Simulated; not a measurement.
## A computed series for ZnO: response to strain

Base system: ZnO in the wurtzite structure (space group P6_3mc, No. 186; a = 3.2300 Å, c = 5.2144 Å). Axes: x lies along a and z along c of the hexagonal cell.

Strains are applied to the cell and any free atomic positions relax.

Method: PBEsol (PAW, no SOC).

Candidates:
(a) uniaxial strain ε_xx = −1.80 %
(b) uniaxial strain ε_xx = −0.60 %
(c) uniaxial strain ε_xx = −3.00 %

Notes on the quantities. energy relative to the base: free energy F.

Q: Order them by energy relative to the base, highest first.

A: (c) uniaxial strain ε_xx = −3.00 % (+6.8 meV/atom), (a) uniaxial strain ε_xx = −1.80 % (+2.4 meV/atom), (b) uniaxial strain ε_xx = −0.60 % (+0.3 meV/atom)

Stability against distortions was not tested.
